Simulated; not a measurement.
Start of a relaxation of hexagonal WC (1 0 0) on rock-salt PbTe (0 0 1) (film strained to the substrate, started from cuts of the bulks and a machine-learned relaxation; slabs Pb8Te8 and W20C20, which can lie off the formulas), prepared with a machine-learned potential:

```
CELL_PARAMETERS angstrom
      6.57122     0.00000     0.01286
      0.00000     6.57122    -0.02117
      2.78275    -0.07374    23.67312
ATOMIC_POSITIONS crystal
  Pb 0.91848 0.00959 0.19977
  Pb 0.42039 0.50811 0.19831
  Pb 0.46552 0.00471 0.04399
  Pb 0.02121 0.49544 0.04469
  Pb 0.77536 0.06376 0.48317
  Pb 0.28358 0.57472 0.47670
  Pb 0.35723 0.01498 0.33285
  Pb 0.85841 0.51833 0.33303
  Te 0.91748 0.51125 0.20520
  Te 0.41724 0.00997 0.20508
  Te 0.47945 0.51743 0.06995
  Te 0.98064 0.02066 0.07110
  Te 0.77475 0.56543 0.49322
  Te 0.27165 0.07307 0.49277
  Te 0.35220 0.51633 0.34745
  Te 0.84918 0.01997 0.35094
  W  0.42221 0.16803 0.59678
  W  0.63247 0.76900 0.59661
  W  0.03058 0.98044 0.59662
  W  0.22480 0.57458 0.60053
  W  0.82069 0.37851 0.59738
  C  0.31834 0.87306 0.62244
  C  0.51305 0.47151 0.62268
  C  0.91718 0.67880 0.62265
  C  0.11245 0.27685 0.62261
  C  0.71632 0.07415 0.61958
  W  0.58140 0.27533 0.69853
  W  0.78292 0.87856 0.69843
  W  0.18187 0.07704 0.69899
  W  0.38486 0.67737 0.69948
  W  0.97982 0.47729 0.69967
  C  0.46864 0.97808 0.73286
  C  0.66725 0.57779 0.73337
  C  0.06798 0.78007 0.73353
  C  0.26691 0.37647 0.73346
  C  0.86605 0.17741 0.73311
  W  0.73574 0.37926 0.80490
  W  0.93658 0.98011 0.80501
  W  0.33591 0.17948 0.80496
  W  0.53696 0.78005 0.80483
  W  0.13667 0.57967 0.80469
  C  0.62019 0.08062 0.83852
  C  0.82308 0.68053 0.83766
  C  0.22355 0.88152 0.83904
  C  0.41955 0.48036 0.83851
  C  0.02257 0.27941 0.83850
  W  0.88658 0.48068 0.91213
  W  0.08743 0.08217 0.91374
  W  0.48943 0.28430 0.91294
  W  0.69210 0.88297 0.91260
  W  0.28908 0.68408 0.91308
  C  0.77670 0.18491 0.93781
  C  0.97625 0.78443 0.93823
  C  0.37711 0.98419 0.94179
  C  0.57836 0.58473 0.93638
  C  0.17583 0.38736 0.94097
```

These are PBE (plane waves to 420 eV, PAW) values and carry that method's errors. Spin–orbit coupling is left out; the runs are not spin-polarised. Its k-point mesh 4×4×1, Fermi–Dirac width 0.05 eV.

Held fixed: cell quantities a, b, gamma; free forces relaxed under 0.04 eV/Å.

Question: What does it relax into, and how much energy is released?

Answer: The energy falls by 2.558 eV, and the end has space group P1.

```
CELL_PARAMETERS angstrom
      6.57107    -0.00103    -0.04609
     -0.00047     6.56798    -0.20747
      2.57087    -0.74596    23.39121
ATOMIC_POSITIONS crystal
  Pb 0.00586 0.16289 0.19875
  Pb 0.50301 0.66415 0.20485
  Pb 0.55885 0.12306 0.04429
  Pb 0.02477 0.61771 0.04221
  Pb 0.77696 0.00177 0.48887
  Pb 0.34666 0.29381 0.47960
  Pb 0.45067 0.18957 0.32777
  Pb 0.95492 0.68895 0.32600
  Te 0.00529 0.66443 0.19497
  Te 0.50583 0.16490 0.19418
  Te 0.52522 0.61298 0.03971
  Te 0.05036 0.11697 0.04626
  Te 0.77451 0.49419 0.49145
  Te 0.28983 0.79050 0.50779
  Te 0.45437 0.69356 0.33421
  Te 0.95800 0.19369 0.33189
  W  0.39115 0.10952 0.59381
  W  0.58815 0.71689 0.59245
  W  0.98919 0.91742 0.59564
  W  0.19070 0.51356 0.59498
  W  0.79398 0.30744 0.59450
  C  0.27827 0.82005 0.63045
  C  0.47908 0.41956 0.62624
  C  0.87906 0.62283 0.62663
  C  0.07900 0.22077 0.62743
  C  0.67605 0.01890 0.62823
  W  0.55154 0.23679 0.69994
  W  0.75123 0.83673 0.69996
  W  0.15137 0.03711 0.70067
  W  0.35222 0.63590 0.70003
  W  0.95179 0.43688 0.69988
  C  0.43854 0.94442 0.73590
  C  0.63899 0.54488 0.73537
  C  0.03895 0.74466 0.73593
  C  0.23819 0.34492 0.73562
  C  0.83809 0.14517 0.73575
  W  0.71231 0.36083 0.80734
  W  0.91272 0.96125 0.80754
  W  0.31176 0.16092 0.80757
  W  0.51278 0.76108 0.80727
  W  0.11229 0.56104 0.80750
  C  0.59984 0.06905 0.84208
  C  0.79874 0.66913 0.84259
  C  0.19842 0.87015 0.84305
  C  0.40017 0.46884 0.84256
  C  0.00010 0.26803 0.84311
  W  0.87473 0.48462 0.91444
  W  0.07224 0.08608 0.91803
  W  0.47318 0.28346 0.91435
  W  0.67366 0.88747 0.91456
  W  0.27182 0.68578 0.91427
  C  0.75713 0.19390 0.94256
  C  0.96169 0.78634 0.94263
  C  0.36886 0.98903 0.94134
  C  0.56137 0.59257 0.94662
  C  0.16376 0.39779 0.94222
```
